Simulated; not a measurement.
A relaxation of cell and atoms of HgTe (Cmcm, 4 atoms in the cell) with the program.

Method of the run: PBEsol, PAW files made with PBE (plane waves).

```
CELL_PARAMETERS angstrom
      3.05536    -3.53974     0.00000
      3.05536     3.53974     0.00000
      0.00000     0.00000     5.91992
ATOMIC_POSITIONS crystal
  Hg 0.34305 0.65695 0.75000
  Hg 0.65695 0.34305 0.25000
  Te 0.78481 0.21519 0.75000
  Te 0.21519 0.78481 0.25000
```

Reference input (self-consistent single point, DFT, PBEsol, plane waves, PAW files made with PBE): basis.ecutwfc = 420 eV; kpoints.mp_grid.grid = 5 5 4; hamiltonian.xc = pbesol; hamiltonian.pseudopotentials = {kind: paw} (an earlier, softer set of the program's PAW files); scf.occupations.method = fermi_dirac; scf.occupations.width = 0.1 eV. This run's input differs from it in these lines:

```diff
@@ -25,2 +25,4 @@
     width: 0.1
+relax:
+  cell: {}
 output:
```

Output, abridged:

```
   [... SCF lines of the steps left out ...]
relax step   1: F+E_penalty+E_count = -41142.98837025 eV  Δ(F+E_penalty+E_count) = +0.000e0 eV  max|allowed force component| = 3.177e-1 eV/Å  Δτ_max = 0.0000 Å  P = -5.139 GPa  Ω = 128.050 Å³  (7 SCF iters, dr2 threshold 1.00e-7 eV, accepted)
relax step   2: F+E_penalty+E_count = -41143.28244774 eV  Δ(F+E_penalty+E_count) = -2.941e-1 eV  max|allowed force component| = 6.902e-2 eV/Å  Δτ_max = 0.0442 Å  P = +0.621 GPa  Ω = 111.769 Å³  energy of the carried Pulay correction = +3.524e-3 eV  [...]
   [... lines left out ...]
relax step  12: F+E_penalty+E_count = -41143.39953036 eV  Δ(F+E_penalty+E_count) = -1.821e-4 eV  max|allowed force component| = 1.316e-3 eV/Å  Δτ_max = 0.0103 Å  P = -0.003 GPa  Ω = 108.625 Å³  energy of the carried Pulay correction = +4.305e-3 eV  [...]
relax step  13: F+E_penalty+E_count = -41143.39703785 eV  Δ(F+E_penalty+E_count) = +2.493e-3 eV  max|allowed force component| = 1.323e-3 eV/Å  Δτ_max = 0.0000 Å  P = -0.019 GPa  Ω = 108.625 Å³  stress off target by 3.77e-2 GPa  SCF on the basis [...]
basis re-selected at this cell: Δ(F+E_penalty+E_count) = +2.493e-3 eV, ΔP = -0.017 GPa vs the last step
the relaxation is at rest under the 8 symmetry operations that the run kept from its start: a minimum is not shown …
Free energy (F): -41143.397038 eV
Internal energy: -41143.314284 eV  (E = F + TS)
E sigma→0 (E₀):  -41143.355661 eV
Entropy (-TS):   -0.082754 eV (-20.689 meV/atom)
Fermi energy:    11.739957 eV
--- Forces (eV/Å), atoms counted from 1 ---
  atom   1  Hg     0.00000000     0.00132308     0.00000000
   [... lines left out ...]
  cell:  # Å, volume = 108.6247 Å³
   [... lines left out ...]
  atoms:
    - { symbol: Hg, position: [0.2503203153329945, 0.7496796846670055, 0.7499999999999998] }
    - { symbol: Hg, position: [0.7496796846670055, 0.2503203153329945, 0.24999999999999994] }
    - { symbol: Te, position: [0.7502154505505605, 0.2497845494494395, 0.7499999999999998] }
    - { symbol: Te, position: [0.2497845494494395, 0.7502154505505605, 0.24999999999999994] }
```

The run converged. 

Summary of the result:
- Free energy E − TS (on the zero of these files) = -41143.3970 eV
- Fermi level (on the code's own zero) = 11.74 eV
- Pressure = -0.02 GPa
- Largest force (vector length) = 0.001 eV/Å
- Final cell = a = b = 4.261 Å, c = 5.982 Å, α = β = 90.00°, γ = 90.04°
- Final volume per atom = 27.16 Å³
- Relaxation steps = 13

The starting cell comes from a database of computed structures (which also holds hypothetical and non-ambient phases and stackings), without a prior relaxation at this level. Its lattice was rescaled by a random factor within 2.5 % of one. The relaxation keeps the symmetry of its start, so its end need not be a minimum. Here the atoms moved to almost exactly the sites of rock salt, in a nearly cubic lattice described in the Cmcm cell: the final cell and volume are those of slightly distorted rock-salt HgTe, not of a distinct Cmcm phase. The small distortion left may come from the coarse k-mesh and the stopping thresholds. The program's pressure includes its estimate of the finite-basis (Pulay) stress. The run gives no clean gap (levels at the Fermi energy touch, overlap or are partly filled at this smearing), which alone does not show that the compound is a metal.

Cost on one core of a shared machine: roughly 2 min.

Keys are those of the program.
